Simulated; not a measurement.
# Do energy and pressure agree? Two volumes of GaAs (R3m, 2 atoms in the cell)

```
CELL_PARAMETERS angstrom
      0.00000     2.83913     2.83913
      2.83913     0.00000     2.83913
      2.83913     2.83913     0.00000
ATOMIC_POSITIONS crystal
  Ga 0.00508 0.00508 0.00508
  As 0.25000 0.25000 0.25000
```

Level of theory: PBEsol, PAW files made with PBE (plane waves).

Settings: basis.ecutwfc = 74.2 Ry; kpoints.mp_grid.grid = 8 8 8; hamiltonian.xc = pbesol; hamiltonian.pseudopotentials = {kind: paw} (the program's default PAW files); scf.occupations.method = fermi_dirac; scf.occupations.width = 0.0015 Ry. This cutoff ends a ladder whose last two steps agree within 1 meV/atom.

The second cell is the first with its lattice scaled by 0.98, at the same fractional positions.

The starting cell has typed, rounded lattice constants, without a prior relaxation at this level. Its lattice was rescaled by up to half a per cent. One atom was moved a little off its site on purpose. The program's pressure includes its estimate of the finite-basis (Pulay) stress.

| cell | volume (Å³/atom) | pressure (GPa) | F less the first cell's (meV/atom) |
|---|---|---|---|
| first | 22.8851 | -0.62 | 0.00 |
| second | 21.5393 | 4.02 | ? |

**Question.** Estimate the energy of the second cell from the pressures, and the bulk modulus between the two volumes.

**Answer.** With P = −dF/dV, the trapezoid gives ΔF ≈ −(P₁ + P₂)/2 · ΔV = −(1.700 GPa) · (-1.3458 Å³) = 14.28 meV/atom (1 eV/Å³ = 160.22 GPa). The modulus at fixed fractional positions is B = −ΔP/Δln V = 77 GPa, a mean over the interval. P(V) is curved, so the trapezoid lies high by about |ΔV|³·B·(1 + B′)/(12·V̄²) = 0.98 meV/atom for an assumed B′ = 4, which leaves 13.30 meV/atom. The runs gave 13.22 meV/atom, a miss of 0.08 meV/atom. Cases were kept where this miss is small, so the page shows the method and is no test of it.

Left out of this page: 15 runs of the series outside the window shown, repeating another row's setting, or not comparable.

Keys are those of the program.
